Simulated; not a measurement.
Start of a relaxation of TiSe2 on GaS (TiSe2 octahedral (1T); facing atoms over hollows or bridges; layers strained to one cell):

```yaml
crystal:
  lattice:
    - [3.59134, 0.00000, 0.00000]
    - [-1.79567, 3.11019, 0.00000]
    - [0.00000, 0.00000, 28.84000]
  atoms:
    - { symbol: S, position: [0.66667, 0.33333, 0.31207] }
    - { symbol: Ga, position: [0.33333, 0.66667, 0.34986] }
    - { symbol: Ga, position: [0.33333, 0.66667, 0.43516] }
    - { symbol: S, position: [0.66667, 0.33333, 0.47295] }
    - { symbol: Se, position: [0.00000, 0.00000, 0.58044] }
    - { symbol: Ti, position: [0.33333, 0.66667, 0.63419] }
    - { symbol: Se, position: [0.66667, 0.33333, 0.68793] }
```

The numbers are results of PBE+D3(BJ) (plane waves to 420 eV, PAW), not measurements. Spin–orbit coupling is left out; the runs are not spin-polarised. Its k-point mesh 15×15×1, Fermi–Dirac width 0.05 eV. A dipole correction is on.

Held fixed: the whole cell; free forces relaxed under 0.012 eV/Å.

Question: What does it relax into, and how much energy is released?

Answer: The energy falls by 0.019 eV, and the end has space group P3m1, which the start had and the run cannot lower; the largest move of an atom within the cell is 0.159 Å (Se7).

```yaml
crystal:
  lattice:
    - [3.59134, 0.00000, 0.00000]
    - [-1.79567, 3.11019, 0.00000]
    - [0.00000, 0.00000, 28.84000]
  atoms:
    - { symbol: S, position: [0.66667, 0.33333, 0.31551] }
    - { symbol: Ga, position: [0.33333, 0.66667, 0.35337] }
    - { symbol: Ga, position: [0.33333, 0.66667, 0.43830] }
    - { symbol: S, position: [0.66667, 0.33333, 0.47597] }
    - { symbol: Se, position: [0.00000, 0.00000, 0.57741] }
    - { symbol: Ti, position: [0.33333, 0.66667, 0.62962] }
    - { symbol: Se, position: [0.66667, 0.33333, 0.68244] }
```
